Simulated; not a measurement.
Relaxation of the outer planes of the (111) surface of fluorite in its 1x1 cell (cut with top plane F, bottom plane F), outermost plane spacing 0.80 Å in the ideal cut.

The numbers are results of PBE (plane waves to 420 eV, PAW), not measurements.

Model: 12-atom slab, Ca4F8, 11.1 Å thick at the start, 8x8x1 mesh, Fermi-Dirac 0.025 eV, dipole correction, all atoms relaxed; start symmetry kept, larger cells not searched; no spin, no spin-orbit, no U.

```json
[
 {"plane": "1", "atoms": "F", "bulk spacing to the next (Å)": "0.795", "relaxed spacing (Å)": "…", "change (%)": "…", "rumpling (Å)": "0.00"},
 {"plane": "2", "atoms": "Ca", "bulk spacing to the next (Å)": "0.795", "relaxed spacing (Å)": "0.799", "change (%)": "0.5", "rumpling (Å)": "0.00"}
]
```

What belongs in the gaps?


- 1, relaxed spacing (Å): 0.813
- 1, change (%): 2.3
